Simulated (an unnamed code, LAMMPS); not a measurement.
**Ge well of 12 atomic layers along [001] in random Si0.2Ge0.8, interfaces graded over 4 layers**

Cell 17.11 × 17.11 × 51.67 Å, Si80Ge568, 648 atoms. Prepared with Tersoff's 1989 multicomponent potential (SiCGe.tersoff) (LAMMPS): minimisation of the positions in this fixed cell, which the potential alone would shrink (pressure −3.3 GPa). 

That structure was relaxed on in the same fixed cell with the unnamed code with PBE, support functions at accuracy medium on the grid of 370 eV. Basis: localised support functions (accuracy medium) on a full density matrix. k-points: zone centre alone; occupations: Fermi-Dirac, 0.010 eV; spin polarisation not allowed. No spin-orbit coupling.

Q: What does DFT change in the classical structure, with the cell held fixed?

A: The energy falls by 0.4 meV an atom over 3 steps; atoms move by 0.023 Å root mean square, 0.05 Å at most.
```json
[
 {"quantity": "4-fold atoms (%)", "classical minimum": "100.0", "after DFT steps": "100.0"},
 {"quantity": "spread of bond angles (°)", "classical minimum": "0.7", "after DFT steps": "0.9"}
]
```
